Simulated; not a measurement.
Starting structure for the (10-11) surface of corundum in its 1x1 cell (cut with top plane Al, bottom plane Al), relaxed from an ideal cut (the real face may reconstruct), outermost plane spacing 0.41 Å in the ideal cut (one of several cuts of this face), with 1.33 Al a cell over the bulk's ratio, from a spin-polarised start.

```xyz
28
Lattice="4.8088 0.0000 0.0000 2.4044 4.5900 0.0000 0.0000 0.0000 27.0000" Properties=species:S:1:pos:R:3 pbc="T T T"
Al     4.8088     1.8499     8.1327
O      6.2812     3.1276     8.5382
Al     4.8088     4.4054     8.9436
O      0.7362     0.5885     9.3075
O      4.0725     2.7420     9.7536
Al     2.4044     3.5151    10.1175
O      3.3363     0.2029    10.5229
Al     4.8088     1.4806    10.9283
O      1.6682     2.2538    11.2922
O      3.1406     4.4072    11.7383
Al     2.4044     0.5904    12.1022
O      3.8768     1.8681    12.5076
Al     2.4044     3.1459    12.9130
O      5.5450     3.9190    13.2769
O      1.6682     1.4825    13.7231
Al     4.8088     2.2556    14.0870
O      3.3363     3.5334    14.4924
Al     2.4044     0.2211    14.8978
O      4.0725     0.9943    15.2617
O      5.5450     3.1477    15.7078
Al     2.4044     3.9209    16.0717
O      1.4724     0.6086    16.4771
Al     4.8088     1.8864    16.8825
O      3.1406     2.6595    17.2464
O      4.0725     0.2230    17.6925
Al     2.4044     0.9961    18.0564
O      5.7407     2.2739    18.4618
Al     2.4044     3.5516    18.8673
```

Level of theory: PBE (plane waves to 420 eV, PAW).

Set-up: 28 atoms, Al12O16, 10.7 Å thick at the start; mesh 6x6x1; 0.025 eV smearing; dipole correction on; all atoms relaxed; symmetry of the start imposed; spin-polarised from one start with parallel moments (other orders not tried), no spin-orbit, no U.

Which atoms move most when this structure relaxes, how far, and what energy is gained?

the energy falls by 1.64 eV; 2 Al–O bonds broke. The run ends with a moment of 0.0 μB a cell. Moves over a fifth of the largest (Å, atoms counted from 1):

| atom | Δx | Δy | Δz |
|---|---|---|---|
| Al1 | 1.47 | -0.30 | -0.28 |
| Al28 | -1.47 | 0.30 | 0.28 |
| Al3 | 0.03 | -0.28 | 0.17 |
| Al26 | -0.03 | 0.28 | -0.17 |

Path of the relaxation:

```csv
step,E − E_final (eV),largest force component (eV/Å)
1,1.643,1.769
4,0.795,0.249
7,0.759,0.074
10,0.693,0.363
13,0.438,0.230
16,0.143,0.518
18,0.003,0.081
21,0.000,0.020
```
